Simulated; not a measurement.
This concerns the formation energy of SnSiGeC (R3m) from the elements. Reaction: C (graphite) + Si (diamond) + Ge (diamond) + Sn (white tin) → SnSiGeC (R3m). The sign is products less reactants. The value is per atom of the solid.

SnSiGeC (R3m), 4 atoms in the cell; this is a structure built by hand that this text hasn't matched to a measured one, k-point mesh 12×12×12 on the run's own vectors.
```
SnCGeSi
1.0
   -1.86662     3.23308     0.00000
   -3.73324     0.00000     0.00000
   -1.86662     1.07769     6.13218
C Si Ge Sn
1 1 1 1
Direct
  0.00862   0.00862   0.97413
  0.11124   0.11124   0.66628
  0.49360   0.49360   0.51921
  0.63654   0.63654   0.09038
```

C (graphite, P6₃/mmc), 4 atoms in the cell, k-point mesh 18×18×6 on the run's own vectors. Conventional cell: a = 2.4650 Å, b = 2.4650 Å, c = 6.7411 Å, α = 90.00°, β = 90.00°, γ = 120.00°.

Si (diamond, Fd-3m), 2 atoms in the cell, k-point mesh 10×10×10 on the run's own vectors. Conventional cell: a = b = c = 5.421 Å, α = β = γ = 90.00°.

Ge (diamond, Fd-3m), 2 atoms in the cell, k-point mesh 10×10×10 on the run's own vectors. Conventional cell: a = b = c = 5.7003 Å, α = β = γ = 90.00°.

Sn (white tin, I4₁/amd), 2 atoms in the cell, k-point mesh 22×22×22 on the run's own vectors. Conventional cell: a = b = 5.8627 Å, c = 3.1682 Å, α = β = γ = 90.00°.

Computed with an electronic-structure code (plane waves, PAW), its PAW set soft_1, cutoff 420 eV, 500 eV for r2SCAN. The structures are at rest with PBE+D3(BJ); other levels are single points on them. Neutral cells; Fermi-Dirac smearing of at most 0.10 eV in the solids, energies taken to zero width. The lattices are those relaxed with PBE+D3(BJ), so at other levels the solids can be strained, which adds to the spread. A dispersion term (D3(BJ), or D4 for r2SCAN) was computed beside these levels and is taken off wherever the name lacks it. Space groups of crystals are read within 0.01 Å. No zero-point or thermal terms. Spin-orbit coupling is left out.

### Question
What value does PBE give?

### Answer
0.39 eV/atom, for C (graphite) + Si (diamond) + Ge (diamond) + Sn (white tin) → SnSiGeC (R3m).

### Question
List the value at the remaining levels and say how far they part.

### Answer
```
Level      value (eV/atom)  less PBE
---------  ---------------  --------
r2SCAN                0.33     -0.06
r2SCAN+D4             0.33     -0.06
```

The levels shown span 0.06 eV/atom, from r2SCAN (0.33) to PBE (0.39).

The program is a code for electronic structure.
